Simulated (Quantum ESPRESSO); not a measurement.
# Convergence test for a (110) slab of CdSe (cut from a parent of space group no. 186; 16 atoms in the cell)

```
CELL_PARAMETERS angstrom
      7.10473     0.00000     0.00000
      0.00000     7.54346     0.00000
      0.00000     0.00000    16.51910
ATOMIC_POSITIONS crystal
  Cd 0.50005 0.57576 0.30268
  Cd 0.00005 0.24242 0.30268
  Cd 0.50005 0.07576 0.43423
  Cd 0.00005 0.74242 0.43423
  Cd 0.50005 0.57576 0.56578
  Cd 0.00005 0.24242 0.56578
  Cd 0.50005 0.07576 0.69732
  Cd 0.00005 0.74242 0.69732
  Se 0.12409 0.57576 0.30268
  Se 0.62409 0.24242 0.30268
  Se 0.12409 0.07576 0.43423
  Se 0.62409 0.74242 0.43423
  Se 0.12409 0.57576 0.56578
  Se 0.62409 0.24242 0.56578
  Se 0.12409 0.07576 0.69732
  Se 0.62409 0.74242 0.69732
```

Method: PBE, GBRV 1.5 ultrasoft (PBE) pseudopotentials (plane waves; Quantum ESPRESSO).

The starting cell comes from a database of computed structures (which also holds hypothetical and non-ambient phases and stackings), without a prior relaxation at this level. The slab is cut from that crystal, and its faces are unrelaxed. Its lattice was rescaled in the plane by a random factor within 2.5 % of one. Spin polarisation is off, though cut faces can carry moments; a gap of a slab can lie between surface states. In the base run, forces exceed 1 eV/Å.

Held fixed: occupations = smearing; smearing = methfessel-paxton; degauss = 0.0099958 Ry; mixing_mode = local-TF; potentials = {Cd: cd_pbe_v1.uspp.F.UPF, Se: se_pbe_v1.uspp.F.UPF}; K_POINTS = automatic 3 3 1 0 0 0; conv_thr = 1e-09 Ry; mixing_beta = 0.3. Moved along with it: ecutrho.

ΔF is the free energy per atom less that of the last row (80 Ry).

| ecutwfc | ΔF (meV/atom) | largest force (eV/Å) | gap on the mesh (eV) | plane waves | iterations |
|---|---|---|---|---|---|
| 16 Ry | 6754.1 | 1.135 | 0.803 | 6489 | 17 |
| 20 Ry | 1109.5 | 1.011 | 0.890 | 9039 | 26 |
| 24 Ry | ? | 1.013 | 0.879 | 11892 | 17 |
| 28 Ry | 75.2 | 1.013 | 0.877 | 14954 | 17 |
| 32 Ry | ? | 1.014 | 0.886 | 18280 | 17 |
| 36 Ry | 60.5 | 1.011 | 0.889 | 21794 | 18 |
| 40 Ry | 49.3 | 1.011 | 0.890 | 25581 | 17 |
| 46 Ry | 46.9 | 1.011 | 0.889 | 31499 | 17 |
| 52 Ry | 38.6 | 1.012 | 0.891 | 37891 | 18 |
| 60 Ry | 14.2 | 1.012 | 0.890 | 46911 | 17 |
| 70 Ry | 1.00 | 1.012 | 0.891 | 59122 | 17 |
| 80 Ry | 0.00 | 1.012 | 0.891 | 72258 | 18 |

Some entries are withheld; supply them.


- 24 Ry, ΔF (meV/atom): 160.2
- 32 Ry, ΔF (meV/atom): 76.0
